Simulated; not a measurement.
**Convergence study of the plane-wave cutoff for Zr (P-3m1, 2 atoms in the cell)**

```yaml
crystal:
  lattice:
    - [1.62308, -2.81125, 0.00000]
    - [1.62308, 2.81125, 0.00000]
    - [0.00000, 0.00000, 5.17575]
  atoms:
    - { symbol: Zr, position: [0.33333, 0.66667, 0.25966] }
    - { symbol: Zr, position: [0.66667, 0.33333, 0.75000] }
```

Level of theory: PBE (plane waves, PAW).

Base settings: basis.ecutwfc = 420 eV; kpoints.mp_grid.grid = 12 12 7; hamiltonian.xc = pbe; hamiltonian.pseudopotentials = {kind: paw} (the program's default PAW files); scf.occupations.method = gaussian; scf.occupations.width = 0.1 eV.

The second cell is the first with its lattice scaled by 0.98.

The mesh stays at the base's, so the ladder's end is converged at best in this setting alone.

The first pressure column holds the program's estimate of the finite-basis (Pulay) stress, which hides part of the cutoff error; the other is without it.

Only quantities that move along the ladder and can be compared are tabulated.

The count of work is k-points × plane waves × bands × iterations; it is no time. 

The starting cell has typed, rounded lattice constants, without a prior relaxation at this level. Its lattice was rescaled by up to half a per cent. One atom was moved a little off its site on purpose.

| basis.ecutwfc | free energy less the last step's (meV/atom) | energy of the compressed cell less the first (meV/atom) | pressure (GPa) | pressure without the Pulay estimate (GPa) | largest difference of a force vector from the last step's (eV/Å) | count of work / last |
|---|---|---|---|---|---|---|
| 145 eV | 8553.12 | 106.09 | 10.84 | -178.09 | 0.094 | 0.054 |
| 170 eV | 3530.06 | 79.72 | 4.21 | -93.98 | 0.167 | 0.071 |
| 190 eV | 1723.51 | 13.85 | -1.79 | -54.75 | 0.084 | 0.083 |
| 210 eV | 831.88 | 11.12 | -1.18 | -30.89 | 0.003 | 0.091 |
| 230 eV | 380.40 | 19.47 | -0.58 | -16.56 | 0.003 | 0.11 |
| 250 eV | 165.80 | 20.35 | -0.59 | -8.68 | 0.001 | 0.12 |
| 295 eV | 20.89 | 19.45 | -0.70 | -2.01 | 0.001 | 0.16 |
| 335 eV | 3.55 | 19.13 | -0.72 | -0.93 | 0.001 | 0.19 |
| 380 eV | 0.96 | 18.83 | -0.75 | -0.79 | 0.000 | 0.23 |
| 420 eV | 0.43 | 18.78 | -0.75 | -0.77 | 0.000 | 0.27 |
| 460 eV | 0.18 | 18.77 | -0.76 | -0.76 | 0.000 | 0.32 |
| 505 eV | 0.10 | 18.76 | -0.76 | -0.76 | 0.000 | 0.35 |
| 565 eV | 0.06 | 18.76 | -0.76 | -0.76 | 0.000 | 0.42 |
| 630 eV | 0.05 | 18.75 | -0.76 | -0.76 | 0.000 | 0.50 |
| 735 eV | 0.03 | 18.76 | -0.76 | -0.76 | 0.000 | 0.62 |
| 840 eV | 0.02 | 18.75 | -0.76 | -0.76 | 0.000 | 0.76 |
| 1010 eV | 0.00 | 18.76 | -0.76 | -0.76 | 0.000 | 1.0 |

Coarsest basis.ecutwfc that holds the forces within 0.01 eV/Å of the last step, with all finer ones: 210 eV, at 0.091 of the last step's count of work; the step before is off by 0.084 eV/Å.

Coarsest basis.ecutwfc that holds the pressure without the Pulay estimate within 0.2 GPa of the last step, with all finer ones: 335 eV, at 0.19 of the last step's count of work; the step before is off by 1.3 GPa.

Coarsest basis.ecutwfc that holds the energy of the compressed cell less the first within 0.2 meV/atom of the last step, with all finer ones: 380 eV, at 0.23 of the last step's count of work; the step before is off by 0.37 meV/atom.

The energy difference between the two cells stays within 1 meV/atom of the last step's from 295 eV on, the total only from 380 eV on: much of the error is common to both cells and cancels.

At the lowest cutoff the pressure without the Pulay estimate lies 177 GPa under the last step's, the usual sign of Pulay stress in an incomplete plane-wave basis.

Keys are those of the program.
